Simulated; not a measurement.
A structure of rock-salt TaC (1 1 0) on silicon (1 1 0) (film strained to the substrate, started from cuts of the bulks and a machine-learned relaxation; slabs Si32 and C18Ta18, which can lie off the formulas) off equilibrium:

```
CELL_PARAMETERS angstrom
      7.73575     0.00000     0.04434
      0.00000     5.47000    -0.00604
      2.40760     2.25069    25.62851
ATOMIC_POSITIONS crystal
  Si 0.62992 0.49711 0.11058
  Si 0.13341 0.49039 0.11618
  Si 0.87614 0.25800 0.12180
  Si 0.38509 0.24343 0.10864
  Si 0.90742 0.02072 0.05450
  Si 0.42883 0.99450 0.03072
  Si 0.15481 0.78943 0.04620
  Si 0.68775 0.76850 0.03160
  Si 0.06921 0.42479 0.26627
  Si 0.56675 0.42666 0.26441
  Si 0.31842 0.17490 0.26473
  Si 0.81752 0.17756 0.26616
  Si 0.34985 0.96297 0.18775
  Si 0.84675 0.95500 0.19229
  Si 0.59658 0.70974 0.18861
  Si 0.10074 0.70851 0.19152
  Si 0.51218 0.36337 0.41478
  Si 0.01635 0.36432 0.41818
  Si 0.76623 0.11760 0.41375
  Si 0.26301 0.10966 0.41833
  Si 0.79057 0.89155 0.34004
  Si 0.28969 0.89522 0.34129
  Si 0.04142 0.64301 0.34173
  Si 0.53883 0.64467 0.33983
  Si 0.96063 0.31919 0.57644
  Si 0.49165 0.30133 0.55983
  Si 0.21994 0.09508 0.57661
  Si 0.74069 0.07136 0.55271
  Si 0.23997 0.83842 0.49767
  Si 0.74420 0.82601 0.48621
  Si 0.48960 0.59027 0.48904
  Si 0.99292 0.58780 0.49619
  C  0.21235 0.01992 0.64887
  C  0.54428 0.69602 0.64951
  C  0.88159 0.36875 0.64664
  C  0.18899 0.50268 0.71042
  C  0.52580 0.17069 0.70954
  C  0.86115 0.83683 0.70910
  C  0.83742 0.30783 0.77299
  C  0.16980 0.97680 0.77351
  C  0.50512 0.64156 0.77288
  C  0.81609 0.78340 0.83466
  C  0.14819 0.44941 0.83453
  C  0.48414 0.11415 0.83386
  C  0.46514 0.58806 0.89687
  C  0.79230 0.25436 0.89877
  C  0.12752 0.92014 0.89765
  C  0.44029 0.07144 0.95840
  C  0.77087 0.72271 0.96126
  C  0.11014 0.39485 0.95786
  Ta 0.02405 0.16825 0.71083
  Ta 0.36268 0.83471 0.70791
  Ta 0.69216 0.50668 0.70654
  Ta 0.04569 0.69077 0.65277
  Ta 0.37950 0.36621 0.65328
  Ta 0.70937 0.02264 0.65113
  Ta 0.65076 0.44938 0.83357
  Ta 0.98183 0.11583 0.83520
  Ta 0.31624 0.78142 0.83355
  Ta 0.67168 0.97593 0.77243
  Ta 0.00269 0.64239 0.77401
  Ta 0.33742 0.30850 0.77364
  Ta 0.27427 0.72424 0.95361
  Ta 0.60734 0.40043 0.95498
  Ta 0.94541 0.06781 0.95638
  Ta 0.29099 0.25628 0.89923
  Ta 0.62945 0.92355 0.89687
  Ta 0.96050 0.58464 0.90131
```

Calculation: PBE (plane waves to 420 eV, PAW). No spin–orbit coupling; the runs are not spin-polarised. Its k-point mesh 4×5×1, Fermi–Dirac width 0.05 eV.

**Question.** What forces act on the atoms (eV/Å, in the order given), and what is the pressure?

**Answer.** 
| atom | Fx | Fy | Fz |
|---|---|---|---|
| Si1 | 0.191 | 0.022 | 0.042 |
| Si2 | 0.069 | -0.141 | 0.047 |
| Si3 | -0.171 | 0.017 | 0.290 |
| Si4 | -0.107 | -0.423 | 0.016 |
| Si5 | -0.094 | 0.539 | 0.224 |
| Si6 | 0.269 | 0.277 | 0.316 |
| Si7 | -0.463 | -0.312 | 0.365 |
| Si8 | -0.232 | -0.201 | 0.248 |
| Si9 | 0.017 | -0.026 | 0.022 |
| Si10 | 0.062 | -0.034 | -0.085 |
| Si11 | 0.017 | 0.052 | 0.028 |
| Si12 | 0.020 | -0.060 | 0.060 |
| Si13 | -0.011 | 0.065 | -0.164 |
| Si14 | 0.091 | 0.032 | -0.036 |
| Si15 | -0.004 | 0.033 | -0.188 |
| Si16 | 0.029 | 0.092 | -0.025 |
| Si17 | 0.063 | -0.015 | -0.003 |
| Si18 | 0.003 | 0.028 | 0.254 |
| Si19 | 0.045 | 0.036 | 0.071 |
| Si20 | 0.035 | 0.030 | 0.105 |
| Si21 | 0.019 | 0.108 | 0.000 |
| Si22 | 0.054 | -0.012 | -0.006 |
| Si23 | 0.012 | 0.061 | 0.107 |
| Si24 | 0.029 | 0.064 | -0.023 |
| Si25 | 0.276 | 0.300 | -0.240 |
| Si26 | 0.254 | 0.252 | -0.271 |
| Si27 | -0.244 | -0.372 | -0.478 |
| Si28 | -0.325 | -0.709 | -0.347 |
| Si29 | 0.030 | 0.352 | 0.159 |
| Si30 | 0.270 | -0.057 | -0.286 |
| Si31 | -0.059 | 0.139 | -0.009 |
| Si32 | -0.212 | -0.226 | -0.154 |
| C33 | -0.168 | 0.173 | 0.042 |
| C34 | -0.053 | -0.119 | 0.202 |
| C35 | 0.190 | -0.309 | -0.321 |
| C36 | -0.156 | 0.448 | -0.069 |
| C37 | -0.163 | -0.006 | -0.124 |
| C38 | -0.028 | -0.314 | -0.124 |
| C39 | -0.046 | 0.096 | -0.284 |
| C40 | 0.012 | -0.124 | -0.276 |
| C41 | 0.009 | 0.062 | -0.173 |
| C42 | 0.028 | -0.084 | 0.216 |
| C43 | 0.002 | -0.059 | 0.162 |
| C44 | -0.056 | 0.138 | 0.311 |
| C45 | 0.130 | -0.465 | 0.065 |
| C46 | 0.017 | 0.302 | 0.063 |
| C47 | 0.233 | -0.026 | 0.140 |
| C48 | 0.171 | -0.147 | 0.018 |
| C49 | -0.192 | 0.257 | 0.242 |
| C50 | -0.025 | 0.010 | -0.177 |
| Ta51 | 0.209 | -0.093 | 0.258 |
| Ta52 | -0.040 | -0.095 | 0.240 |
| Ta53 | 0.075 | -0.001 | 0.398 |
| Ta54 | 0.110 | 0.136 | 1.028 |
| Ta55 | -0.065 | -0.293 | 0.889 |
| Ta56 | 0.093 | 0.309 | 0.940 |
| Ta57 | 0.077 | -0.015 | 0.938 |
| Ta58 | 0.112 | 0.012 | 0.625 |
| Ta59 | 0.147 | -0.017 | 0.687 |
| Ta60 | -0.132 | -0.081 | -0.602 |
| Ta61 | -0.044 | -0.014 | -0.905 |
| Ta62 | -0.144 | 0.076 | -0.637 |
| Ta63 | 0.067 | 0.510 | -0.758 |
| Ta64 | -0.081 | -0.146 | -1.035 |
| Ta65 | -0.009 | -0.156 | -0.961 |
| Ta66 | 0.063 | 0.085 | -0.311 |
| Ta67 | -0.182 | 0.048 | -0.287 |
| Ta68 | -0.097 | -0.010 | -0.459 |

Pressure: -0.24 GPa.
